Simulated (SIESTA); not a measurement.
SIESTA run on La (P-1, 2 atoms in the cell): self-consistent single point.

Computed with GGA PBE, numerical atomic orbitals DZP, PseudoDojo PBE standard norm-conserving potentials (rewritten from UPF to PSML) (SIESTA 5.4.2).

```xyz
2
Lattice="3.7610 0.0000 0.0000 -1.8805 3.2571 0.0000 0.0000 0.0000 6.1063" Properties=species:S:1:pos:R:3 pbc="T T T"
La    -0.0184     2.1758     1.5189
La     1.8989     1.0813     4.5874
```

Reference input (self-consistent single point, DFT, GGA PBE, numerical atomic orbitals DZP, PseudoDojo PBE standard norm-conserving potentials (rewritten from UPF to PSML)): XC.functional = GGA; XC.authors = PBE; potentials = PseudoDojo PBE standard; PAO.BasisSize = DZP; PAO.EnergyShift = 0.005 Ry; MeshCutoff = 300 Ry; kgrid.MonkhorstPack = 8 8 5; OccupationFunction = FD; ElectronicTemperature = 100 meV; MaxSCFIterations = 150; SCF.Mixer.Method = Pulay; SCF.Mixer.Weight = 0.25. This run's input differs from it in these lines:

```diff
@@ -24,3 +24,3 @@
 PAO.BasisSize                DZP
-PAO.EnergyShift              0.005 Ry
+PAO.EnergyShift              0.05 Ry
 MeshCutoff                   300 Ry
```

The program printed (abridged):

```
        iscf     Eharris(eV)        E_KS(eV)     FreeEng(eV)     dDmax    Ef(eV) dHmax(eV)
   scf:    1    -1910.541487    -1902.561798    -1902.658276  1.162639 -1.644764  4.311566
   scf:    2    -1903.884889    -1903.246988    -1903.346106  0.072930 -1.824972  2.744577
   scf:    3    -1904.026743    -1903.703434    -1903.807655  0.118373 -2.147172  0.042706
   scf:    4    -1903.703721    -1903.703589    -1903.807874  0.001459 -2.146563  0.019306
   scf:    5    -1903.703675    -1903.703642    -1903.807969  0.002101 -2.135156  0.004794
   scf:    6    -1903.703692    -1903.703668    -1903.807970  0.000391 -2.134686  0.003717
   scf:    7    -1903.703663    -1903.703665    -1903.807971  0.000152 -2.134630  0.000313
   scf:    8    -1903.703665    -1903.703665    -1903.807971  0.000014 -2.134602  0.000074
SCF Convergence by DM+H criterion
max |DM_out - DM_in|         :     0.0000142533
max |H_out - H_in|      (eV) :     0.0000739076
SCF cycle converged after 8 iterations

Using DM_out to compute the final energy and forces

siesta: E_KS(eV) =            -1903.7037

siesta: E_KS - E_eggbox =     -1903.7037

siesta: Atomic forces (eV/Ang):
     1   -0.048303    0.011876    0.035420
     2    0.048303   -0.011876   -0.035420
   Tot    0.000000   -0.000000    0.000000
   Max    0.048303
   Res    0.035255    sqrt( Sum f_i^2 / 3N )
   Max    0.048303    constrained

Stress tensor Voigt[x,y,z,yz,xz,xy] (kbar):       33.55       33.21       -4.68       -0.22        0.11       -0.56
(Free)E + p*V (eV/cell)    -1904.7742
Target enthalpy (eV/cell)    -1903.8080

siesta: Program's energy decomposition (eV):
siesta: FreeEng =     -1903.807971

   [... lines left out ...]
siesta: Cell volume =         74.800005 Ang**3
siesta:         -20.69617588        -20.67418757  kBar
   [... lines left out ...]

             -0.023  -0.028  -0.025
   2 11.000   2.048   0.902  -0.064   2.030   2.027   2.030   0.124   0.133
              0.125   0.351   0.342   0.383   0.345   0.351  -0.025  -0.026

             -0.023  -0.028  -0.025

mulliken: Qtot =       22.000

Mulliken Atomic Populations:
Atom #   charge [q] valence [e]  Species
     1     0.000000   11.000000  La
     2    -0.000000   11.000000  La
 Total    -0.000000
```

The run converged in 8 iterations. Against the reference run the free energy goes up by 2.90 eV/atom, the pressure goes from 2.56 to -2.07 GPa and the largest force goes from 0.038 to 0.061 eV/Å.

The starting cell was generated: these elements placed on a structure prototype, without a prior relaxation; it need not be a known phase or ordering of this composition. Its atoms were displaced at random from the sites of space group no. 194. Values carry the incompleteness of an atom-centred basis.
